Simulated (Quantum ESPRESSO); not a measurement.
Quantum ESPRESSO run on Ge (R-3m, 2 atoms in the cell): self-consistent single point.

Level of theory: PBE, PSlibrary ultrasoft (PBE) pseudopotentials (plane waves; Quantum ESPRESSO 7.5).

```
Ge
1.0
    0.00000     2.84314     2.84314
    2.84314     0.00000     2.84314
    2.84314     2.84314     0.00000
Ge
2
Direct
  0.00508   0.00508   0.00508
  0.25000   0.25000   0.25000
```

Reference input (self-consistent single point, DFT, PBE, plane waves, PSlibrary ultrasoft (PBE) pseudopotentials): ecutwfc = 30 Ry; ecutrho = 180 Ry; occupations = smearing; smearing = fd; degauss = 0.000734986 Ry; potentials = {Ge: Ge.pbe-n-rrkjus_psl.1.0.0.UPF}; K_POINTS = automatic 8 8 8 0 0 0; conv_thr = 1e-10 Ry; mixing_beta = 0.5. This run's input differs from it in these lines:

```diff
@@ -16,4 +16,4 @@
     occupations = 'smearing'
-    smearing = 'fd'
-    degauss = 0.000734986
+    smearing = 'cold'
+    degauss = 0.036749
 /
@@ -29,3 +29,3 @@
 K_POINTS automatic
-8 8 8  0 0 0
+13 13 13  0 0 0
 CELL_PARAMETERS alat
```

The program printed (abridged):

```
     Self-consistent Calculation

     iteration #  1     ecut=    30.00 Ry     beta= 0.50

     Threshold (ethr) on eigenvalues was too large:
     Diagonalizing with lowered threshold

     total energy              =     -23.56939219 Ry
     estimated scf accuracy    <       0.03079969 Ry

     iteration #  2     ecut=    30.00 Ry     beta= 0.50

     total energy              =     -23.56900262 Ry
     estimated scf accuracy    <       0.00616307 Ry

     iteration #  3     ecut=    30.00 Ry     beta= 0.50

     total energy              =     -23.56919790 Ry
     estimated scf accuracy    <       0.00005388 Ry

   [... 3 blocks of this kind left out ...]

     iteration #  7     ecut=    30.00 Ry     beta= 0.50

     total energy              =     -23.56920667 Ry
     estimated scf accuracy    <          1.2E-10 Ry

     iteration #  8     ecut=    30.00 Ry     beta= 0.50
     End of self-consistent calculation

     Number of k-points >= 100: set verbosity='high' to print the bands.

     the Fermi energy is     5.5782 ev

!    total energy              =     -23.56920667 Ry
     estimated scf accuracy    <          6.6E-12 Ry
     smearing contrib. (-TS)   =       0.00140933 Ry
     internal energy E=F+TS    =     -23.57061600 Ry

     convergence has been achieved in   8 iterations

     Forces acting on atoms (cartesian axes, Ry/au):

     atom    1 type  1   force =    -0.01341442   -0.01341442   -0.01341442
     atom    2 type  1   force =     0.01341442    0.01341442    0.01341442

     Total force =     0.032858     Total SCF correction =     0.000000

          total   stress  (Ry/bohr**3)                   (kbar)     P=       28.71
   0.00019515   0.00006579   0.00006579           28.71        9.68        9.68
   0.00006579   0.00019515   0.00006579            9.68       28.71        9.68
   0.00006579   0.00006579   0.00019515            9.68        9.68       28.71

   JOB DONE.
```

The run converged in 8 iterations. Against the reference run the free energy falls by 2.9 meV/atom, the pressure goes from 2.97 to 2.87 GPa and the largest force goes from 0.609 to 0.597 eV/Å.

The starting cell has typed, rounded lattice constants, without a prior relaxation at this level. Its lattice was rescaled by up to half a per cent. One atom was moved a little off its site on purpose.
